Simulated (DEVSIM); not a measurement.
Device: TaN/HfO2/p-Si capacitor, at 300 K.

```tsv
layer (left to right)	material	thickness (nm)	Na (cm⁻³)
1	HfO2	16.0	-
2	Si	820	4.9e17
```

Metal gate on the left, work function 4.4 eV. Fixed charge at the semiconductor interface 1.1e12 cm⁻² (in units of +e); no interface traps.

Constants are typed, rounded textbook-type inputs, not results; the design itself was drawn at random and stands for no fabricated device. Values at 300 K; Nc and Nv go as T^1.5, mobilities as T to minus their exponent, the gap by Varshni's rule with the affinity fixed.

```
parameter         HfO2        Si
----------------  ----  --------
gap (eV)           5.7     1.124
affinity (eV)      2.5      4.05
permittivity        22      11.7
Nc (cm⁻³)            -   2.86e19
Nv (cm⁻³)            -    3.1e19
Varshni α (eV/K)     -  0.000473
Varshni β (K)        -       636
```

Simulated with DEVSIM: 1D Poisson equation in equilibrium, Boltzmann statistics, complete ionisation; no quantum confinement or tunnelling. Metal contacts follow the ideal Schottky-Mott rule: no Fermi-level pinning, no interface dipoles.

The temperature was swept, all else fixed.

| temperature (K) | flat-band voltage (V) | threshold voltage (band bending 2φF) (V) | minimum of the low-frequency capacitance (μF/cm²) |
|---|---|---|---|
| 250 | -0.85 | 0.45 | 0.188 |
| 300 | -0.81 | 0.42 | 0.195 |
| 350 | -0.77 | 0.38 | 0.206 |
| 400 | -0.73 | 0.34 | 0.216 |
| 450 | -0.69 | 0.30 | 0.231 |
| 500 | -0.65 | 0.26 | 0.245 |

From the first row to the last the flat-band voltage goes from -0.85 to -0.65. From the first row to the last the threshold voltage (band bending 2φF) goes from 0.45 to 0.26.
